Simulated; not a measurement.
SiC (zinc blende; 3C polytype), cell Si32C32, with the crystal as the starting point [in the run: it stayed crystalline; mean temperature 322 K (target 300 K)]; MD at a mean temperature of 322 K and a mean pressure of 0.1 GPa, 2.7 ps sampled (in preparation the cell's shape was held), k-points: Γ only, no spin polarisation or spin-orbit coupling.

Prepared at the same level. Nuclei are classical, so zero-point motion is missing. On the run's last frame a denser k-mesh moved the forces by 0.031 eV/Å rms, the static pressure by -0.23 GPa and the free energy by -64 meV/atom, which is about how far such values are converged. Warnings of the run: stress scf threshold loose, symmetry auto disabled.

Q: Predict the first peak of g(C-Si); C-Si-C angle from PBE run with an electronic-structure code.

A: 
| Item | Result |
|---|---|
| first peak of g(C-Si) | 1.90 Å, height 16.4 |
| C-Si-C angle | mean 109°, spread 3°, most frequent near 110° |
